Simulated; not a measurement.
# Refining one setting for a (110) slab of Hf (cut from a parent of space group no. 194; 20 atoms in the cell)

```yaml
crystal:
  lattice:
    - [5.37718, 0.00000, 0.00000]
    - [0.00000, 9.98880, 0.00000]
    - [0.00000, 0.00000, 20.36440]
  atoms:
    - { symbol: Hf, position: [0.91667, 0.00000, 0.34374] }
    - { symbol: Hf, position: [0.91667, 0.50000, 0.34374] }
    - { symbol: Hf, position: [0.25000, 0.75000, 0.34374] }
    - { symbol: Hf, position: [0.58333, 0.25000, 0.34374] }
    - { symbol: Hf, position: [0.41667, 0.00000, 0.42187] }
    - { symbol: Hf, position: [0.41667, 0.50000, 0.42187] }
    - { symbol: Hf, position: [0.75000, 0.75000, 0.42187] }
    - { symbol: Hf, position: [0.08333, 0.25000, 0.42187] }
    - { symbol: Hf, position: [0.91667, 0.00000, 0.50000] }
    - { symbol: Hf, position: [0.91667, 0.50000, 0.50000] }
    - { symbol: Hf, position: [0.25000, 0.75000, 0.50000] }
    - { symbol: Hf, position: [0.58333, 0.25000, 0.50000] }
    - { symbol: Hf, position: [0.41667, 0.00000, 0.57813] }
    - { symbol: Hf, position: [0.41667, 0.50000, 0.57813] }
    - { symbol: Hf, position: [0.75000, 0.75000, 0.57813] }
    - { symbol: Hf, position: [0.08333, 0.25000, 0.57813] }
    - { symbol: Hf, position: [0.91667, 0.00000, 0.65626] }
    - { symbol: Hf, position: [0.91667, 0.50000, 0.65626] }
    - { symbol: Hf, position: [0.25000, 0.75000, 0.65626] }
    - { symbol: Hf, position: [0.58333, 0.25000, 0.65626] }
```

Level of theory: LDA (PW92), PAW files made with PBE (plane waves).

The starting cell was generated: these elements placed on a structure prototype, without a prior relaxation; it is double hcp (ABAC stacking), a hypothetical phase here, and not the hcp (AB stacking) of real Hf, which has the same space group. The slab is cut from that crystal, and its faces are unrelaxed. Its lattice was rescaled in the plane by a random factor within 2.5 % of one. In the base run, forces exceed 1 eV/Å.

Held fixed: basis.ecutwfc = 420 eV; kpoints.mp_grid.grid = 5 3 1; hamiltonian.xc = lda; hamiltonian.pseudopotentials = {kind: paw} (the program's default PAW files); scf.occupations.method = gaussian; scf.occupations.width = 0.1 eV.

ΔF is the free energy per atom less that of the last row (28.0).

```json
[
 {"vacuum between outermost atoms (Å)": "3.0", "ΔF (meV/atom)": "-232.0", "largest force (eV/Å)": "0.781", "plane waves": "9803", "iterations": "12"},
 {"vacuum between outermost atoms (Å)": "4.0", "ΔF (meV/atom)": "-130.9", "largest force (eV/Å)": "0.706", "plane waves": "10855", "iterations": "11"},
 {"vacuum between outermost atoms (Å)": "5.0", "ΔF (meV/atom)": "-48.9", "largest force (eV/Å)": "1.062", "plane waves": "11877", "iterations": "12"},
 {"vacuum between outermost atoms (Å)": "6.0", "ΔF (meV/atom)": "-15.1", "largest force (eV/Å)": "1.239", "plane waves": "12921", "iterations": "12"},
 {"vacuum between outermost atoms (Å)": "8.0", "ΔF (meV/atom)": "-1.16", "largest force (eV/Å)": "1.322", "plane waves": "15025", "iterations": "12"},
 {"vacuum between outermost atoms (Å)": "10.0", "ΔF (meV/atom)": "-0.11", "largest force (eV/Å)": "1.326", "plane waves": "17135", "iterations": "12"},
 {"vacuum between outermost atoms (Å)": "12.0", "ΔF (meV/atom)": "-0.02", "largest force (eV/Å)": "1.326", "plane waves": "19157", "iterations": "12"},
 {"vacuum between outermost atoms (Å)": "14.0", "ΔF (meV/atom)": "0.00", "largest force (eV/Å)": "1.326", "plane waves": "21297", "iterations": "14"},
 {"vacuum between outermost atoms (Å)": "15.0", "ΔF (meV/atom)": "0.00", "largest force (eV/Å)": "1.326", "plane waves": "22367", "iterations": "14"},
 {"vacuum between outermost atoms (Å)": "18.0", "ΔF (meV/atom)": "0.00", "largest force (eV/Å)": "1.326", "plane waves": "25497", "iterations": "12"},
 {"vacuum between outermost atoms (Å)": "22.0", "ΔF (meV/atom)": "-0.01", "largest force (eV/Å)": "1.326", "plane waves": "29667", "iterations": "12"},
 {"vacuum between outermost atoms (Å)": "28.0", "ΔF (meV/atom)": "0.00", "largest force (eV/Å)": "1.326", "plane waves": "36019", "iterations": "13"}
]
```

Largest force within 0.01 eV/Å of the last row: from vacuum between outermost atoms (Å) = 8.0 on; the one before it is off by 0.087 eV/Å. The value it settles on is 1.326 eV/Å at this level of theory and with the other settings as held.

Energy within 1 meV/atom of the last row: from vacuum between outermost atoms (Å) = 10.0 on; the one before it is off by 1.2 meV/atom.

Keys are those of the program.
